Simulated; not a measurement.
## TiB2: point defects

The parent structure is a 9-atom supercell of TiB₂ (space group P6/mmm, No. 191; a = 3.017 Å, c = 3.185 Å) at its relaxed geometry.

One neutral defect a cell, atoms relaxed at fixed cell.

Computed with PBEsol, no spin-orbit coupling.

```csv
change,pressure,largest displacement of a host atom from its site in the perfect cell
perfect supercell,0.0 GPa,–
Ti interstitial (started 1.59 Å from the nearest host atom),75.3 GPa,0.91 Å
B vacancy,…,…
H interstitial (started 1.59 Å from the nearest host atom),7.3 GPa,0.04 Å
"B interstitial (started 1.53 Å from the nearest host atom), symmetric start",33.2 GPa,0.33 Å
"Ti vacancy, symmetric start",-4.6 GPa,0.00 Å
```

**Question.** Complete the table.

**Answer.** 
- B vacancy, pressure: -0.7 GPa
- B vacancy, largest displacement of a host atom from its site in the perfect cell: 0.06 Å

The cell is small, so the values are those of an ordered compound at a high defect concentration; dilute-limit values will differ. The mesh was chosen for an insulator and is coarse for the gapless case. Defects with a symmetric start kept the site's symmetry and may sit on a saddle; the others started slightly shaken. All final runs are without spin polarisation.
